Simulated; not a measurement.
Consider HfN in the rock salt structure (space group Fm-3m, No. 225; a = 4.5261 Å; relaxed with 0.1 eV smearing). Axes: x, y, z lie along the cube axes.

The values are results of DFT with r2SCAN, PAW potentials and a 500 eV plane-wave cutoff, without spin-orbit coupling, earlier PAW set, not measurements.

Modification: the symmetric strain tensor [-0.0021 0.0069 -0.0138; 0.0069 -0.0108 -0.0155; -0.0138 -0.0155 0.0043]; the atoms relax in the strained cell.

**Question.** Predict the new stress.

**Answer.** The stress (xx, yy, zz, yz, xz, xy; compression positive) amounts to (2.2, 6.9, -0.7, 4.1, 3.5, -1.8) GPa.

Stability against distortions was not tested. All final runs are without spin polarisation. An odd electron count without spin: HfN.
